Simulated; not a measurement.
Density of states of AlP (F-43m) above the conduction band minimum, the program with r2SCAN with spin-orbit coupling, rigid bands; cell volume 40.9 Å³.

| energy from edge (eV) | 10⁻³ states/eV/cell |
|---|---|
| 0.006 | 14.8 |
| 0.031 | 33.1 |
| 0.056 | 45.3 |
| 0.081 | 55.7 |
| 0.106 | 65.0 |
| 0.131 | 74.1 |
| 0.156 | 82.9 |
| 0.181 | 91.3 |
| 0.206 | 100 |
| 0.231 | 109 |
| 0.256 | 118 |
| 0.281 | 126 |
| 0.319 | 140 |
| 0.344 | 150 |
| 0.369 | 160 |
| 0.394 | 169 |
| 0.419 | 179 |
| 0.444 | 189 |
| 0.469 | 199 |
| 0.494 | 209 |
| 0.519 | 220 |
| 0.544 | 231 |
| 0.569 | 241 |
| 0.594 | 252 |

Problem. What effective density of states at 300 K does this give (∫ g(E) exp(−E/k_BT) dE, both spins, divided by the cell's size)?

Solution. 1.7e19 cm⁻³, a density-of-states mass of 0.78 mₑ, valleys and band degeneracy included.

Geometry: cell and atoms relaxed with PBEsol.
